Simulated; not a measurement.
GaN: response to strain

Base system: GaN in the wurtzite structure (space group P6_3mc, No. 186).

```xyz
4
Lattice="3.1518 0.0000 0.0000 -1.5759 2.7295 0.0000 0.0000 0.0000 5.1383" Properties=species:S:1:pos:R:3 pbc="T T T"
Ga     0.0000     1.8197     0.0015
Ga     1.5759     0.9098     2.5707
N      0.0000     1.8197     1.9356
N      1.5759     0.9098     4.5048
```

Cartesian axes are those of the cell as printed.

Strains are applied to the cell and any free atomic positions relax; under biaxial strain the out-of-plane vector relaxes too.

All numbers come from Kohn–Sham DFT with the LDA functional, run with PAW and 420 eV plane waves, no spin-orbit coupling.

Candidates:
(a) biaxial strain −1.20 %, plane normal [001], relaxed out of plane
(b) biaxial strain −2.40 %, plane normal [001], relaxed out of plane
(c) biaxial strain −1.80 %, plane normal [001], relaxed out of plane

Notes on the quantities. in-plane stress: mean in-plane stress (compression positive).

Problem. Order them by in-plane stress, highest first.

Solution. (b) biaxial strain −2.40 %, plane normal [001], relaxed out of plane (+11.9 GPa), (c) biaxial strain −1.80 %, plane normal [001], relaxed out of plane (+8.8 GPa), (a) biaxial strain −1.20 %, plane normal [001], relaxed out of plane (+5.7 GPa)

Stability against distortions was not tested.
